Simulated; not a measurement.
Cu3N, response to strain

Take Cu$_{3}$N (space group Pm-3m, No. 221) as the base.

```xyz
4
Lattice="3.8269 0.0000 0.0000 0.0000 3.8269 0.0000 0.0000 0.0000 3.8269" Properties=species:S:1:pos:R:3 pbc="T T T"
Cu     1.9134     0.0000     0.0000
Cu     0.0000     1.9134     0.0000
Cu     0.0000     0.0000     1.9134
N      0.0000     0.0000     0.0000
```

Cartesian axes are those of the cell as printed.

Strains are applied to the cell and any free atomic positions relax; under biaxial strain the out-of-plane vector relaxes too.

All numbers come from PBE (PAW; 420 eV plane waves; no spin-orbit coupling).

Notes on the quantities. in-plane stress: mean in-plane stress (compression positive).

```csv
case,ratio −ε⊥/ε∥,in-plane stress,band gap
base,–,–,0.22 eV
"biaxial strain +0.60 %, plane normal [001], relaxed out of plane",–,-1.6 GPa,0.25 eV
"biaxial strain +1.20 %, plane normal [001], relaxed out of plane",___,___,___
"biaxial strain +1.80 %, plane normal [001], relaxed out of plane",0.44,-4.3 GPa,0.30 eV
"biaxial strain +2.40 %, plane normal [001], relaxed out of plane",0.44,-5.6 GPa,0.32 eV
"biaxial strain +3.00 %, plane normal [001], relaxed out of plane",0.43,-6.7 GPa,0.35 eV
```

Complete the table.


- biaxial strain +1.20 %, plane normal [001], relaxed out of plane, ratio −ε⊥/ε∥: 0.45
- biaxial strain +1.20 %, plane normal [001], relaxed out of plane, in-plane stress: -3.0 GPa
- biaxial strain +1.20 %, plane normal [001], relaxed out of plane, band gap: 0.28 eV

Whether these cells are dynamically stable was not tested. All final runs are without spin polarisation. A zero or small gap of Cu3N can be the functional's error rather than a property of the material.
